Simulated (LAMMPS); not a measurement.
Tilt boundaries about [11-2] in Ni (fcc) at 0 K, each the lowest of many starting structures. Both grains end on planes of the same family, but they aren't mirror images across the boundary: a half-turn about the in-plane direction normal to the tilt axis takes one grain's lattice into the other's. Planes are given in the axes of one grain.

Model: classical force field (static), pair style eam/alloy, file CuNi.eam.alloy, run in LAMMPS.

```json
[
 {"rotation (°)": "63", "energy": "1.18 J/m²", "Σ": "11", "excess volume": "0.27 Å", "plane": "(714)"},
 {"rotation (°)": "78.5", "energy": "1.23 J/m²", "Σ": "15", "excess volume": "?", "plane": "(201)"},
 {"rotation (°)": "102", "energy": "0.939 J/m²", "Σ": "5", "excess volume": "0.27 Å", "plane": "?"}
]
```

Question: What belongs in the gaps?

Answer: 
- 78.5, excess volume: 0.30 Å
- 102, plane: (5-12)
